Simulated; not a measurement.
For HgBr (I4/mmm, No. 139), LDA (plane waves, PAW) gives:

| Quantity | Result |
|---|---|
| equilibrium lattice constant a | 4.462 Å |
| c axis length | 11.079 Å |

Q: What does r²SCAN-D4 (plane waves, PAW) give for the same quantities?

A: 
- lattice constant a: 4.666 Å (increases by 4.6 %)
- lattice parameter c: 11.264 Å (grows by 1.7 %)

Changes are worked out from the printed values.

Unless a cell is named, each level is at its own relaxed cell (LDA 27.57, r²SCAN-D4 30.66 Å³/atom).

Levels without +SOC leave out spin–orbit coupling, which shifts energies and cells of such heavy elements.

The program's density-functional and Hartree–Fock values are scalar-relativistic unless marked +SOC, with PAW data made under PBE.

The program is a code for electronic structure.
